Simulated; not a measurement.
Start from KTaO₃ in the cubic perovskite structure (space group Pm-3m, No. 221; a = 3.9520 Å).

Method: LDA, PAW, cutoff 420 eV, scalar-relativistic without spin-orbit coupling.

For the base:

| Item | Result |
|---|---|
| Band gap | 2.13 eV |
| Pressure | -0.01 GPa |
| Smallest direct gap | 2.73 eV |

Perturbation: the cell is scaled by 1.0240 in all directions; the atoms stay on their ideal cubic sites, where the forces vanish by symmetry, so no polar off-centring can appear.

How does this affect the band gap, pressure, smallest direct gap and energy relative to the base?

The band gap falls by 0.15 eV (2.13 eV → 1.98 eV); the pressure falls by 13.248 GPa (-0.01 GPa → -13.25 GPa); the smallest direct gap falls by 0.12 eV (2.73 eV → 2.61 eV); the energy increases by 40 meV/atom.

With Ta present, leaving out spin-orbit coupling can change the band edges. Whether these cells are dynamically stable was not tested.
